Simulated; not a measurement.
The reference is Al4C3 (space group R-3m, No. 166).

```
CELL_PARAMETERS angstrom
      1.66907     0.96364     8.32665
     -1.66907     0.96364     8.32665
      0.00000    -1.92727     8.32665
ATOMIC_POSITIONS crystal
  Al 0.87007 0.87007 0.87007
  Al 0.12993 0.12993 0.12993
  Al 0.70652 0.70652 0.70652
  Al 0.29348 0.29348 0.29348
  C  0.78334 0.78334 0.78334
  C  0.21666 0.21666 0.21666
  C  0.00000 0.00000 0.00000
```

Levels (PAW): PBEsol (420 eV, without spin-orbit coupling); r2SCAN (500 eV, scalar-relativistic without spin-orbit coupling); HSE06 (420 eV, no spin-orbit coupling).

At the geometry relaxed with PBEsol, these levels gave the following band gaps, in shuffled order: (a) 2.14 eV, (b) 1.25 eV, (c) 1.69 eV.

Question: Match each gap to its level.

Answer: (a) HSE06; (b) PBEsol; (c) r2SCAN.

Single points use the geometry relaxed with PBEsol. HSE06 was sampled on its mesh, a few special points and the semilocal edge points, so its gap is an upper bound. No phonon test of stability was made.
